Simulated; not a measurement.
## Ta_Sn in rutile SnO2

Level of theory: PBE, PAW (plane waves to 420 eV). A 2×2×3 supercell of 72 sites was used; the energies come from a 2×2×2 shifted sampling of its zone. Site at the start: the Sn site. Finite-size correction: monopole term and site-potential alignment. Dielectric constants: PBE linear response of the host. Host gap at this level: 0.68 eV. A cell of this size leaves errors of a few tenths of an eV. The semilocal functional narrows the gap, so deep levels can fall outside it. Spin–orbit coupling is left out, which matters for these heavy elements. Each state is the lowest found from its start.

Formation energies E_f are given with the Fermi level at the valence-band maximum. Chemical conditions: O-rich (Δμ(Sn) = -4.88 eV, Δμ(Ta) = -9.90 eV, bounded by Ta2O5 (C2/c); only phases computed here count, gases as isolated molecules at 0 K); Sn-rich (Δμ(Sn) = -0.25 eV, Δμ(Ta) = -4.28 eV, bounded by litharge SnO, SnTa2O6 (Cc); only phases computed here count, gases as isolated molecules at 0 K). Reference phases: Sn: beta tin, Ta: bcc Ta.

| charge | moment (μB) | largest move off a lattice site (Å) | image correction with alignment (eV) | E_f, O-rich (eV) | E_f, Sn-rich (eV) |
|---|---|---|---|---|---|
| +1 | not spin-polarised | 0.09 | 0.18 | -0.32 | -1.31 |
| 0* | quenched | 0.09 | – | – | – |
| −1* | not spin-polarised | 0.10 | – | – | – |

* At this level the carrier isn't localised at the defect: at charge 0 electrons occupy the conduction band; at charge −1 electrons occupy the conduction band. Such a state is shallow or no state of the defect, and this cell gives it no level.

Starting moments that weren't kept: charge 0 began with 1 μB and ended with 0.0.

Flagged in the runs: a host whose relaxation on this sampling wasn't shown to rest.

All states together cost roughly 60 core-minutes.
